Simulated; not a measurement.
Troubleshooting the program: a failed run on RbCuCl₃ (P6_3/mmc, 10 atoms in the cell). The aim is a self-consistent single point with DFT, PBEsol, plane waves, default PAW files made with PBE.

Cell that was meant: a = 7.0606 Å, b = 7.0606 Å, c = 5.9746 Å, α = 90.00°, β = 90.00°, γ = 120.00°.

Part of the input:

Input:
```yaml
kpoints:
  mp_grid:
    grid: [4, 4, 4]
    shift: [1, 1, 1]
hamiltonian:
  xc: pbesol
  pseudopotentials:
```

Output, abridged:

```
Error: invalid value for `kpoints.mp_grid.shift`: each number counts steps of the mesh from Γ, half a step is 0.5 and a whole step moves no point: type 0.5 for a flag of 1, and leave whole steps out of any other number: each must be finite and in (-1, 1); got [1, 1, 1]
```

Problem. From the messages shown, name the fault and mend the input.

Solution. The fault is a mesh shift typed as a flag of 1. The shift is counted in steps of the mesh here, so half a step is 0.5; the flag 1 belongs to another code's convention. To fix it, type 0.5 for half a step, or no shift. The program stopped before any SCF iteration.

The sound input it was made from differs as follows (other fixes are possible):
```diff
-    shift: [1, 1, 1]
```

With that input, the run converged in 13 iterations: free energy E − TS (on the zero of these files) -25987.0715 eV; Fermi level (on the code's own zero) 3.77 eV; pressure -2.14 GPa; largest force (vector length) 0.275 eV/Å; size of the cell's spin moment 2.00 μB (DFT, PBEsol, plane waves, default PAW files made with PBE).

On the sound input: the starting cell comes from a database of computed structures (which also holds hypothetical and non-ambient phases and stackings), without a prior relaxation at this level. The magnetic order is the one reached from the typed start; others were not searched systematically. The program's pressure includes its estimate of the finite-basis (Pulay) stress. The run gives no clean gap (levels at the Fermi energy touch, overlap or are partly filled at this smearing), which alone does not show that the compound is a metal.
